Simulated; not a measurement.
BeSe: x(B) = 0.333, 6 atoms, Imm2

Base system: BeSe in the zinc blende structure (space group F-43m, No. 216; a = 5.1289 Å).

The other end (x = 1) is BSe in the zinc blende structure (space group F-43m, No. 216; a hypothetical phase, not in the database extracts checked): 14.69 Å³/atom, gap zero; this end may not be an ambient phase.

It is then changed as follows: B replaces 33.3 % of the Be, ordered in a cell of 6 atoms (starting symmetry Imm2) and fully relaxed.

Computed with PBEsol (plane waves to 420 eV, PAW, no spin-orbit coupling). Settings: 15×15×15 k-points, 0.05 eV Fermi–Dirac smearing, for the changed cell.

```csv
quantity,base,changed,shift
density,4.33 g/cm³,4.61 g/cm³,+0.28 g/cm³
shortest interatomic distance,222.1 pm,208.4 pm,-13.7 pm
band gap,2.47 eV,zero,–
mixing energy (to 0.01 eV only: unlike meshes or grids) (against an end that may be hypothetical),–,-0.02 eV/atom,–
deviation of the volume from the linear (Vegard-type) interpolation,–,-1.2 %,–
mean first-shell distances,–,"Be–Se 2.242 Å (end compound 2.221 Å), B–Se 2.109 Å (end compound 2.121 Å)",–
```

Each cell is one ordered arrangement of few atoms, which overstates ordering effects compared with a random alloy. Whether these cells are dynamically stable was not tested. All final runs are without spin polarisation. An odd electron count without spin: Be2BSe3 and BSe. Under x(B) = 0.333, 6 atoms, Imm2 the cell is strongly distorted from cubic zinc blende, but every atom keeps four nearest neighbours.

The program is a first-principles code.
